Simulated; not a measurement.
An input for Al-slab alone, frozen as in the stack:

Input:
```yaml
crystal:
  lattice:
    - [8.684099217, 0.000000029, 0.0]
    - [-4.342049633, 7.520650516, 0.0]
    - [0.0, 0.0, 31.203]
  atoms:
    - { symbol: Al, position: [0.0, 0.0, 0.489161048] }
    - { symbol: Al, position: [0.001177993, 0.333521112, 0.488750965] }
    - { symbol: Al, position: [-0.000496881, 0.666474087, 0.488673217] }
    - { symbol: Al, position: [0.33234312, -0.001177993, 0.488750965] }
    - { symbol: Al, position: [0.333525913, 0.333029032, 0.488673217] }
    - { symbol: Al, position: [0.333333333, 0.666666667, 0.490369224] }
    - { symbol: Al, position: [0.666970968, 0.000496881, 0.488673217] }
    - { symbol: Al, position: [0.666666667, 0.333333333, 0.487353112] }
    - { symbol: Al, position: [0.666478888, 0.66765688, 0.488750965] }
    - { symbol: Al, position: [0.887459497, 0.777329636, 0.561304638] }
    - { symbol: Al, position: [0.889870139, 0.112540503, 0.561304638] }
    - { symbol: Al, position: [0.888667327, 0.444245137, 0.561500807] }
    - { symbol: Al, position: [0.220905162, 0.776738665, 0.561688141] }
    - { symbol: Al, position: [0.222670364, 0.110129861, 0.561304638] }
    - { symbol: Al, position: [0.223261335, 0.444166497, 0.561688141] }
    - { symbol: Al, position: [0.555833503, 0.779094838, 0.561688141] }
    - { symbol: Al, position: [0.555577811, 0.111332673, 0.561500807] }
    - { symbol: Al, position: [0.555754863, 0.444422189, 0.561500807] }
    - { symbol: Al, position: [0.7777778, 0.8888889, 0.63319039] }
    - { symbol: Al, position: [0.7777778, 0.2222222, 0.633097211] }
    - { symbol: Al, position: [0.7777778, 0.5555556, 0.633097211] }
    - { symbol: Al, position: [0.1111111, 0.8888889, 0.63319039] }
    - { symbol: Al, position: [0.1111111, 0.2222222, 0.63319039] }
    - { symbol: Al, position: [0.111111133, 0.555555567, 0.633117986] }
    - { symbol: Al, position: [0.444444433, 0.888888867, 0.633117986] }
    - { symbol: Al, position: [0.4444444, 0.2222222, 0.633097211] }
    - { symbol: Al, position: [0.444444433, 0.555555567, 0.633117986] }
    - { symbol: Al, position: [0.0, 0.0, 0.706098657] }
    - { symbol: Al, position: [0.0, 0.3333333, 0.706078965] }
    - { symbol: Al, position: [0.0, 0.6666667, 0.706074051] }
    - { symbol: Al, position: [0.3333333, 0.0, 0.706078965] }
    - { symbol: Al, position: [0.3333333, 0.3333333, 0.706074051] }
    - { symbol: Al, position: [0.333333333, 0.666666667, 0.706150781] }
    - { symbol: Al, position: [0.6666667, 0.0, 0.706074051] }
    - { symbol: Al, position: [0.666666667, 0.333333333, 0.705952899] }
    - { symbol: Al, position: [0.6666667, 0.6666667, 0.706078965] }
  symmetry: { detect: true }
basis:
  ecutwfc: 420
  ecutrho_ratio: 4
  xc_grid: 2
kpoints:
  mp_grid: { grid: [5, 5, 1] }
hamiltonian:
  xc: pbe
  dispersion: d3bj
  pseudopotentials: { kind: paw }
scf:
  n_extra_bands: 21
  occupations: { method: fermi_dirac, width: 0.05 }
output:
  forces: true
  eigenvalues: true
efield:
  axis: 3
  dipole_correction: true
```

Level of theory: PBE+D3(BJ) (plane waves to 420 eV, PAW). Spin–orbit coupling is left out. Its k-point mesh 5×5×1, Fermi–Dirac width 0.05 eV. A dipole correction is on.

Problem. Write the closing report of this run, without the band table and long remarks, to eight decimals at most.

Solution. 
```
SCF converged after 7 iterations
Free energy (F): -19352.051951 eV
Harris-Foulkes:  -19352.051951 eV  (|F-HF|=2.68e-8)
Internal energy: -19351.894838 eV  (E = F + TS)
E sigma→0 (E₀):  -19351.973395 eV
Entropy (-TS):   -0.157114 eV (-4.364 meV/atom)
Fermi energy:    -0.444381 eV
Dipole field:    D = 0.000102 V/Å  (p = 0.001148 e·Å, saw-weighted, corrected)
Work function:   Φ+ = 3.9540 eV   Φ− = 3.9572 eV
Levels:          The Fermi level and band energies are counted from a zero that moves with the ramp; work functions are not
--- Per-component energies (eV) ---
  E_band       = -500.710372
  E_kinetic    = 787.637510
  E_local      = -42244.875992  (includes V_loc(G=0)·N_el)
  E_nonlocal   = 375.955647
  E_hartree    = 20864.077758
  E_xc         = -1411.183271
  E_vxc        = -1016.439850  (∫ρ·V_xc dr)
  E_paw        = -16823.146874  (= ΣΔE_a)
  E_vpaw       = -131.105536  (= ΣTr[D̂ρ^β])
  E_aug_tail   = -0.000076  (compensation charges beyond the density's cutoff)
  E_efield     = 0.000000  (sawtooth field / dipole correction)
  E_vefield    = -0.000214  (∫n·V_field dr)
  E_ewald      = 19108.734154
  E_disp       = -9.093693  (pairwise vdW)
  E_smearing   = -0.157114  (= −TS)
  E_closure    = 0.000000  (closes the sum)
  Σ components = -19352.051951   (vs F -19352.051951, Δ=0.00e0)
--- Forces (eV/Å), atoms counted from 1 ---
  atom   1  Al    0.00000000     0.00000000    -0.07482862
  atom   2  Al    -0.01943794     0.01463712    -0.02469144
  atom   3  Al     0.00551358    -0.01373746    -0.01513620
  atom   4  Al     0.02239509     0.00951519    -0.02469144
  atom   5  Al     0.00914019     0.01164363    -0.01513620
  atom   6  Al    0.00000000     0.00000000    -0.17100330
  atom   7  Al    -0.01465378     0.00209383    -0.01513620
  atom   8  Al     0.00000000     0.00000000     0.10189117
  atom   9  Al    -0.00295715    -0.02415231    -0.02469144
  atom  10  Al     0.02484577     0.00769837     0.07790471
  atom  11  Al    -0.00575590    -0.02536625     0.07790471
  atom  12  Al    -0.01858941    -0.00790865    -0.01909371
  atom  13  Al    -0.01516234     0.02786800     0.05493665
  atom  14  Al    -0.01908987     0.01766788     0.07790471
  atom  15  Al    -0.01655322    -0.02706497     0.05493665
  atom  16  Al     0.03171556    -0.00080303     0.05493665
  atom  17  Al     0.00244561     0.02005322    -0.01909371
  atom  18  Al     0.01614380    -0.01214457    -0.01909371
  atom  19  Al     0.00826559     0.01297925    -0.02899965
  atom  20  Al     0.00740235    -0.00220455    -0.01505923
  atom  21  Al    -0.00179198     0.00751290    -0.01505923
  atom  22  Al    -0.01537316     0.00066859    -0.02899965
  atom  23  Al     0.00710756    -0.01364784    -0.02899965
  atom  24  Al    -0.00024234    -0.00618287     0.00668104
  atom  25  Al    -0.00523335     0.00330131     0.00668104
  atom  26  Al    -0.00561037    -0.00530835    -0.01505923
  atom  27  Al     0.00547570     0.00288156     0.00668104
  atom  28  Al     0.00000000    0.00000000     0.00695397
  atom  29  Al     0.00255399     0.00281869     0.00330022
  atom  30  Al     0.00298687     0.00224878     0.00397953
  atom  31  Al     0.00116406    -0.00362117     0.00330022
  atom  32  Al    -0.00344094     0.00146231     0.00397953
  atom  33  Al    0.00000000     0.00000000    -0.00139263
  atom  34  Al     0.00045407    -0.00371110     0.00397953
  atom  35  Al    0.00000000     0.00000000     0.00691222
  atom  36  Al    -0.00371806     0.00080248     0.00330022
  max |Σ_I F_I| component: 1.39e-6 eV/Å
```

Cost: very roughly 70 core-seconds.
